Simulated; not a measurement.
Worked sum: energy of one form of CsPbBr3 over another

This concerns the energy of one form of CsPbBr3 over another. The value is E(A) − E(B), in meV per atom.

A: CsPbBr3 (Pnma), 20 atoms in the cell.
```yaml
crystal:
  lattice:
    - [0.00000, 0.00000, 8.26692]
    - [8.52934, 0.00000, 0.00000]
    - [0.00000, 11.89390, 0.00000]
  atoms:
    - { symbol: Pb, position: [0.00000, 0.00000, 0.50000] }
    - { symbol: Pb, position: [0.50000, 0.50000, 0.50000] }
    - { symbol: Pb, position: [0.50000, 0.50000, 0.00000] }
    - { symbol: Pb, position: [0.00000, 0.00000, 0.00000] }
    - { symbol: Cs, position: [0.01653, 0.55759, 0.25000] }
    - { symbol: Cs, position: [0.51653, 0.94241, 0.75000] }
    - { symbol: Cs, position: [0.48347, 0.05759, 0.25000] }
    - { symbol: Cs, position: [0.98347, 0.44241, 0.75000] }
    - { symbol: Br, position: [0.20473, 0.29280, 0.46138] }
    - { symbol: Br, position: [0.70473, 0.20720, 0.53862] }
    - { symbol: Br, position: [0.29527, 0.79280, 0.03862] }
    - { symbol: Br, position: [0.79527, 0.70720, 0.96138] }
    - { symbol: Br, position: [0.79527, 0.70720, 0.53862] }
    - { symbol: Br, position: [0.29527, 0.79280, 0.46138] }
    - { symbol: Br, position: [0.70473, 0.20720, 0.96138] }
    - { symbol: Br, position: [0.20473, 0.29280, 0.03862] }
    - { symbol: Br, position: [0.07513, 0.01472, 0.75000] }
    - { symbol: Br, position: [0.57513, 0.48528, 0.25000] }
    - { symbol: Br, position: [0.42487, 0.51472, 0.75000] }
    - { symbol: Br, position: [0.92487, 0.98528, 0.25000] }
```

B: CsPbBr3 (cubic perovskite, Pm-3m), 5 atoms in the cell. Conventional cell: a = b = c = 6.0016 Å, α = β = γ = 90.00°.

Setting: static, neutral cells (PAW) whose structures rest at the PBE level. The program runs with its default PAW set. Other levels take these structures. The lattices are those relaxed with PBE, so at other levels the solids can be strained, which adds to the spread. Larger cells are relaxed from a start prepared with the learned potential CHGNet, on a coarser mesh till forces fall under 0.03 eV/Å, which some starts already meet. A dispersion term (D3(BJ), or D4 for r2SCAN) was computed beside these levels and is taken off wherever the name lacks it. Spin-orbit coupling is left out.

Total energies of the cells in eV, at zero smearing width. They compare only within one column; the weights balance every element.

```json
[
 {"cell": "A: CsPbBr3 (Pnma)", "atoms": "20", "weight": "+1", "r2SCAN": "-103971.31694", "PBEsol": "-102226.08964"},
 {"cell": "B: CsPbBr3 (cubic perovskite)", "atoms": "5", "weight": "−4", "r2SCAN": "-25992.74444", "PBEsol": "-25556.42077"}
]
```

r2SCAN: (-103971.31694) − 4 × (-25992.74444) = -0.339 eV; dividing by 20 atoms gives -17 meV/atom.

PBEsol: (-102226.08964) − 4 × (-25556.42077) = -0.407 eV; dividing by 20 atoms gives -20 meV/atom.

What follows from the r2SCAN value: Against the thermal energy at 300 K, k_BT = 25.9 meV, the difference of 17.0 meV per atom is 0.66 k_BT. To turn the order at 1000 K, where k_BT = 86.2 meV, the higher one would need 0.20 k_B per atom more entropy. This only gives a scale: CsPbBr3 melts below 1000 K, and cell B is held untilted by symmetry, whereas in the real hot cubic phase the octahedra tilt locally and only the average is cubic.
